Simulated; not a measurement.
zinc blende GaP, (110) cell, strained to Si +1.0% (held in plane at the lattice of Si strained by +1 %): strain +0.37 and +0.29 % in plane, -0.15 % along the normal after relaxing.

```xyz
4
Lattice="3.9077 0.0000 0.0000 0.0000 5.5220 0.0000 0.0000 0.0000 3.8876" Properties=species:S:1:pos:R:3 pbc="T T T"
Ga     0.0000     0.0018     0.0000
P      1.9539     1.3787     0.0000
Ga     1.9539     2.7628     1.9438
P      0.0000     4.1397     1.9438
```

Methods: PBE (plane waves to 420 eV, PAW); r2SCAN (plane waves to 500 eV, PAW); PBE with spin-orbit coupling (plane waves to 420 eV, PAW); HSE06 (plane waves to 420 eV, PAW); HSE06 with spin-orbit coupling (plane waves to 420 eV, PAW). Geometries and values that name no level are of the first. Values not marked SOC have no spin–orbit coupling; PBE gaps are too small against experiment. Its k-point mesh 8×6×8, Fermi–Dirac width 0.01 eV. HSE06 ran on meshes of its own (5×4×5, 4×3×4); its edges and gaps are taken over the mesh and over extra points off it, mostly where PBE has its edges.

All levels ran on one geometry.

| level | mesh | gap (eV) | valence edge over the mean potential (eV) | conduction edge (eV) |
|---|---|---|---|---|
| PBE | 8×6×8 | 1.51 | 3.34 | 4.85 |
| r2SCAN | 8×6×8 | 1.87 | 3.15 | 5.02 |
| HSE06 | 5×4×5 | (withheld) | (withheld) | (withheld) |
| PBE+SOC | 8×6×8 | 1.50 | 3.36 | 4.85 |
| HSE06+SOC | 4×3×4 | (withheld) | (withheld) | (withheld) |

What belongs in the gaps?


- HSE06, gap (eV): 2.31
- HSE06, valence edge over the mean potential (eV): 2.90
- HSE06, conduction edge (eV): 5.21
- HSE06+SOC, gap (eV): 2.32
- HSE06+SOC, valence edge over the mean potential (eV): 2.93
- HSE06+SOC, conduction edge (eV): 5.24
